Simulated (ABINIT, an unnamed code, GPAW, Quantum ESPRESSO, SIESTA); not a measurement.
## Code comparison for Mg7Cu (P-6m2, 8 atoms in the cell)

Self-consistent single point.

```
Mg7Cu
1.0
    6.19671     0.00000     0.00000
   -3.09836     5.36651     0.00000
    0.00000     0.00000     5.01070
Mg Cu
7 1
Direct
  0.16593   0.33185   0.00000
  0.16593   0.83407   0.00000
  0.66815   0.83407   0.00000
  0.98963   0.49481   0.50000
  0.50519   0.01037   0.50000
  0.50519   0.49481   0.50000
  0.00000   0.00000   0.50000
  0.66667   0.33333   0.00000
```

Shared settings, as the unnamed code writes them: kpoints.mp_grid.grid = 2 2 2; scf.occupations.method = gaussian; scf.occupations.width = 0.1 eV. Potentials and cutoffs stand in the table.

| code | model | pressure (GPa) | largest force (eV/Å) | cutoff |
|---|---|---|---|---|
| SIESTA | GGA PBEsol, numerical atomic orbitals DZP, PseudoDojo PBEsol standard norm-conserving potentials (rewritten from UPF to PSML) | -0.04 | 0.119 | grid 400 Ry |
| ABINIT | PBEsol, PAW (JTH v2.0 PBE PAW, files made for PBE) | -1.63 | 0.083 | 30 Ha |
| unnamed code | PBEsol, PAW files made with PBE | -1.59 | 0.081 | default |
| GPAW | PBEsol, GPAW PAW datasets PBEsol (made by gpaw-setup) | -1.56 | 0.075 | 850 eV |
| Quantum ESPRESSO | PBEsol, PseudoDojo standard norm-conserving (PBESOL) pseudopotentials | -1.59 | 0.089 | 95 Ry |

Size of the force on each atom (eV/Å): Sizes of forces hide their directions.

```json
[
 {"code": "SIESTA", "Mg1": "0.119", "Mg2": "0.119", "Mg3": "0.119", "Mg4": "0.048", "Mg5": "0.048", "Mg6": "0.048", "Mg7": "0.000", "Cu8": "0.000"},
 {"code": "ABINIT", "Mg1": "0.032", "Mg2": "0.032", "Mg3": "0.032", "Mg4": "0.083", "Mg5": "0.083", "Mg6": "0.083", "Mg7": "0.000", "Cu8": "0.000"},
 {"code": "unnamed code", "Mg1": "0.027", "Mg2": "0.027", "Mg3": "0.027", "Mg4": "0.081", "Mg5": "0.081", "Mg6": "0.081", "Mg7": "0.000", "Cu8": "0.000"},
 {"code": "GPAW", "Mg1": "0.027", "Mg2": "0.027", "Mg3": "0.027", "Mg4": "0.075", "Mg5": "0.075", "Mg6": "0.075", "Mg7": "0.000", "Cu8": "0.000"},
 {"code": "Quantum ESPRESSO", "Mg1": "0.029", "Mg2": "0.029", "Mg3": "0.029", "Mg4": "0.089", "Mg5": "0.089", "Mg6": "0.089", "Mg7": "0.000", "Cu8": "0.000"}
]
```

On the unnamed code's run: spin polarisation is off.

The spread over the programs that give each value: pressure within 1.59 GPa; largest force within 0.044 eV/Å.

SIESTA uses small atom-centred bases, whose incompleteness enters pressures, forces and empty levels differently from a plane-wave cutoff. The unnamed code's pressure is given at a fixed set of plane waves, as the other plane-wave codes print theirs. In the pressure, SIESTA (by 1.55) lies more than 1 GPa from the median of the plane-wave programs. In the force vectors, SIESTA (by 0.090) lies more than 0.08 eV/Å from the median of the plane-wave programs.

On the base mesh (4 4 5) the same programs gave: the unnamed code pressure -1.07 GPa; Quantum ESPRESSO pressure -1.06 GPa; ABINIT pressure -1.11 GPa; GPAW pressure -1.03 GPa; SIESTA pressure 0.49 GPa.

The values differ from the base mesh's, so the mesh still matters here: the table compares the programs at equal settings.

The starting cell comes from a database of computed structures (which also holds hypothetical and non-ambient phases and stackings), without a prior relaxation at this level.

Left out of this page: CP2K (unsound by tests on forces, stress, charge or solver warnings); Elk (not drawn, or without a comparable value).

Keys are those of the unnamed code.
